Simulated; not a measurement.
Unnamed-code run on In₂HgTe₄ (I-4, 7 atoms in the cell): self-consistent single point

Method of the run: LDA (PW92), default PAW files made with PBE (plane waves; the unnamed code).

This input was run:

Unnamed-code input:
```yaml
crystal:
  lattice:
    - [-3.191945, 3.191945, 6.328857]
    - [3.191945, -3.191945, 6.328857]
    - [3.191945, 3.191945, -6.328857]
  atoms:
    - { symbol: In, position: [0.250000, 0.750000, 0.500000] }
    - { symbol: In, position: [0.500000, 0.500000, 0.000000] }
    - { symbol: Hg, position: [0.000000, 0.000000, 0.000000] }
    - { symbol: Te, position: [0.862620, 0.368100, 0.956980] }
    - { symbol: Te, position: [0.631900, 0.588880, 0.494520] }
    - { symbol: Te, position: [0.411120, 0.905640, 0.043020] }
    - { symbol: Te, position: [0.094360, 0.137380, 0.505480] }
basis:
  ecutwfc: 30.9 Ry
kpoints:
  mp_grid: { grid: [3, 3, 3] }
hamiltonian:
  xc: lda
  pseudopotentials: { kind: paw }
scf:
  occupations: { method: fixed }
output:
  forces: true
  eigenvalues: true
  stress: true
```

The program printed (abridged):

```
WARN dft: RAYON_NUM_THREADS=1 ignored (pool sized by the plan → 1); use --threads N
Pseudopotentials: kind: paw
Pseudopotential: In, paw, valence charge 13
Pseudopotential: Hg, paw, valence charge 20
Pseudopotential: Te, paw, valence charge 16
Crystal: 7 atoms, lattice volume = 257.927 Å³
Basis set: ecut = 420.4159175005146 eV, 4997 PW (Γ)
Bands: 66, of which v1, the nominal top of the filled ones, is band 55 counted from 1 (54 counted from 0)
Symmetry: 4 space group operations
Space group: I-4 (ITA 82), of the structure as read, at distance tolerance 6.4e-5 Å
k-points: 6 of 27 (time reversal used)
PAW frozen core: In, regenerated for the run's functional, and the local potential with it
PAW frozen core: Hg, regenerated for the run's functional, and the local potential with it
PAW frozen core: Te, regenerated for the run's functional, and the local potential with it
Initial density: superposition of atomic densities (neutral atoms: chi_scale 0, normalization atom), corrected by the library's trained network
Initial wavefunctions: pseudopotential atomic-orbital guess
Eigensolver: davidson
Functional: x = slater, c = lda
SCF iter   1: F=—  HF=-51747.055558 eV  |F-HF|=—  |Δ(HF+E_count)|=         —  Δρ=5.27e-3  dr2=4.25e-2  ethr=1.77e-3  ⟨swp⟩=5.0  Hψ=1227  notcnv=0  defer=50
all-band conjugate gradients solve this SCF's bands
preconditioner: auto → Resta (q_TF=auto, 2.367 Å⁻¹)
SCF iter   2: F=—  HF=-51747.042682 eV  |F-HF|=—  |Δ(HF+E_count)|=   1.29e-2  Δρ=2.33e-3  dr2=7.96e-3  ethr=3.86e-5  ⟨swp⟩=2.0  Hψ=654  notcnv=0  defer=54
SCF iter   3: F=—  HF=-51747.041407 eV  |F-HF|=—  |Δ(HF+E_count)|=   1.28e-3  Δρ=4.68e-4  dr2=4.35e-4  ethr=7.24e-6  ⟨swp⟩=2.0  Hψ=572  notcnv=0  defer=54
SCF iter   4: F=—  HF=-51747.041458 eV  |F-HF|=—  |Δ(HF+E_count)|=   5.11e-5  Δρ=1.04e-4  dr2=4.58e-5  ethr=3.95e-7  ⟨swp⟩=2.2  Hψ=662  notcnv=0  defer=48
SCF iter   5: F=—  HF=-51747.041385 eV  |F-HF|=—  |Δ(HF+E_count)|=   7.32e-5  Δρ=2.97e-5  dr2=4.06e-6  ethr=4.16e-8  ⟨swp⟩=2.0  Hψ=680  notcnv=0  defer=28
SCF iter   6: F=—  HF=-51747.041387 eV  |F-HF|=—  |Δ(HF+E_count)|=   1.57e-6  Δρ=1.08e-5  dr2=3.59e-7  ethr=3.69e-9  ⟨swp⟩=2.0  Hψ=557  notcnv=0  defer=28
SCF iter   7: F=-51747.041387 eV  HF=-51747.041387 eV  |F-HF|=3.63e-9  |Δ(HF+E_count)|=   1.18e-7  Δρ=2.54e-6  dr2=2.65e-8  ethr=9.09e-11  ⟨swp⟩=14.0  Hψ=2127  notcnv=0
SCF 1 converged in 7 iterations: F = -51747.041387 eV  dr2 = 2.65e-8
SCF converged after 7 iterations
Free energy (F): -51747.041387 eV
Harris-Foulkes:  -51747.041387 eV  (|F-HF|=3.63e-9)
Internal energy: -51747.041387 eV  (E = F + TS)
E sigma→0 (E₀):  -51747.041387 eV
Fermi energy:    6.321277 eV
--- Per-component energies (eV) ---
  E_band       = -1848.760930
  E_kinetic    = 1813.388240
  E_local      = -12329.475960  (includes V_loc(G=0)·N_el)
  E_nonlocal   = -397.530744
  E_hartree    = 6264.743730
  E_xc         = -1137.291820
  E_vxc        = -878.388380  (∫ρ·V_xc dr)
  E_paw        = -35727.353368  (= ΣΔE_a)
  E_vpaw       = -2586.251052  (= ΣTr[D̂ρ^β])
  E_aug_tail   = 0.000076  (compensation charges beyond the density's cutoff)
  E_ewald      = -10237.381352
  E_core_change = 3.859810  (= ΣΔE_core)
  E_smearing   = -0.000000  (= −TS)
  E_closure    = -0.000000  (closes the sum)
  Σ components = -51747.041387   (vs F -51747.041387, Δ=0.00e0)
--- Forces (eV/Å), atoms counted from 1 ---
  atom   1  In    -0.00000000     0.00000000     0.00000000
  atom   2  In    -0.00000000     0.00000000     0.00000000
  atom   3  Hg     0.00000000    -0.00000000    -0.00000000
  atom   4  Te     0.04108401     0.10540907    -0.10003770
  atom   5  Te     0.10540907    -0.04108401     0.10003770
  atom   6  Te    -0.04108401    -0.10540907    -0.10003770
  atom   7  Te    -0.10540907     0.04108401     0.10003770
  max |Σ_I F_I| component: 1.39e-17 eV/Å
--- Stress (GPa, compression-positive) ---
       -2.749659       0.000000      -0.000000
       -0.000000      -2.749659       0.000000
       -0.000000       0.000000      -2.826919
  P = ⅓ Tr σ = -2.7754 GPa (-27.754 kbar)
  The stress holds the Pulay correction. Without it, at fixed plane waves, as pw.x and ABINIT print it: P = -2.8031 GPa
--- Band table (eV; the first three rows and the last of 6) ---
  k-point 0: bands = ["-108.2525", "-56.5602", "-56.5476", "-56.5476", "-29.8543", "-29.8540", "-29.8534", "-29.8534", "-29.8522", "-29.8519", "-29.8519", "-29.8519", "-29.7905", "-29.7901", "-29.7898", "-29.7898", "-29.7729", "-29.7722", [...]
  k-point 1: bands = ["-108.2525", "-56.5602", "-56.5476", "-56.5476", "-29.8539", "-29.8538", "-29.8536", "-29.8536", "-29.8522", "-29.8521", "-29.8520", "-29.8518", "-29.7904", "-29.7901", "-29.7899", "-29.7899", "-29.7729", "-29.7723", [...]
  k-point 2: bands = ["-108.2525", "-56.5602", "-56.5476", "-56.5476", "-29.8540", "-29.8539", "-29.8536", "-29.8535", "-29.8522", "-29.8520", "-29.8519", "-29.8518", "-29.7904", "-29.7901", "-29.7899", "-29.7898", "-29.7729", "-29.7723", [...]
  k-point 5: bands = ["-108.2525", "-56.5602", "-56.5476", "-56.5476", "-29.8540", "-29.8539", "-29.8536", "-29.8535", "-29.8523", "-29.8520", "-29.8519", "-29.8518", "-29.7904", "-29.7901", "-29.7899", "-29.7899", "-29.7730", "-29.7722", [...]
```

The run converged in 7 iterations.

The starting cell comes from a database of computed structures (which also holds hypothetical and non-ambient phases and stackings), without a prior relaxation at this level. Its lattice was rescaled by up to half a per cent. Spin-orbit coupling is off. The unnamed code's pressure includes its estimate of the finite-basis (Pulay) stress.
